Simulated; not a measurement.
# PbZrO3 (Amm2, No. 38, 5 atoms in the cell; start mp-20337; a measured phase of this formula has another space group)

All values below come from dielectric-dependent PBEsol hybrid (PAW).

Run with plane-wave cutoff 460 eV, 6×6×6 k mesh, Fermi–Dirac smearing 0.01 eV, exact-exchange fraction 0.164 as found, scalar-relativistic PAW data made under PBE.

Cell (relaxed with PBEsol):

```
CELL_PARAMETERS angstrom
      4.11512     0.00000     0.00000
      0.00000     2.93075     2.99806
      0.00000    -2.93075     2.99806
ATOMIC_POSITIONS crystal
  Zr 0.50000 0.50758 0.50758
  Pb 0.00000 0.95019 0.95019
  O  0.50000 0.02941 0.56182
  O  0.50000 0.56182 0.02941
  O  0.00000 0.55799 0.55799
```

For PbZrO3 (Amm2, No. 38, 5 atoms in the cell; start mp-20337; a measured phase of this formula has another space group), the band gap is 3.67 eV (on the SCF k mesh), the smallest direct gap on the k points sampled is 3.96 eV and the Γ–Γ gap is 5.71 eV.

Note: cell and atoms aren't relaxed at this level (largest force component 0.18 eV/Å, pressure -2.0 GPa).

Spin–orbit coupling is not included; with these elements it can move the gap by several tenths of an eV or more.

Static lattice: no zero-point or thermal effects.

It cost roughly 4 core-minutes of CPU time.

A start named mp-… is a Materials Project structure, which need not be a measured phase.

The program is an electronic-structure code.
